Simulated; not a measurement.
# O on the 1x1 (110) surface of bcc Mo, one in a 2x2 cell, started at the site 'hollow Mo-Mo-Mo'

Computed with r2SCAN, at the PBE geometry (plane waves to 500 eV, PAW).

Slab: 17 atoms, 6.5 Å thick at the start under the adsorbate (thin: gaps and levels are the slab's own); k 6x6x1, smearing 0.1 eV, dipole-corrected; single point; on the structure that PBE left under its start's symmetry; no spin, no spin-orbit, no U, no dispersion correction. At the end it is bonded to 3 Mo. In PBE it is, or lies within 0.03 eV of, the lowest of the starts that converged; the order may differ at this level.

```
Quantity                                                                                                                  Result
--------------------------------------------------------------------------------------  ----------------------------------------
adsorption energy against ½ O2(g) at the same level                                                                     -4.46 eV
work function of the top face                                                                                            4.67 eV
change of the work function                                                                                             0.035 eV
change of the step from the bottom to the top vacuum level, against the clean slab                                      0.096 eV
height of the binding atom over the mean of the host atoms within 0.3 Å of the top one                                   1.175 Å
nearest host atoms of the binding atom                                                  Mo at 2.02 Å, Mo at 2.02 Å, Mo at 2.15 Å
cost                                                                                               very roughly 2.4 core-minutes
```

A negative adsorption energy means that the adsorbate is more stable on the surface than in its reference.
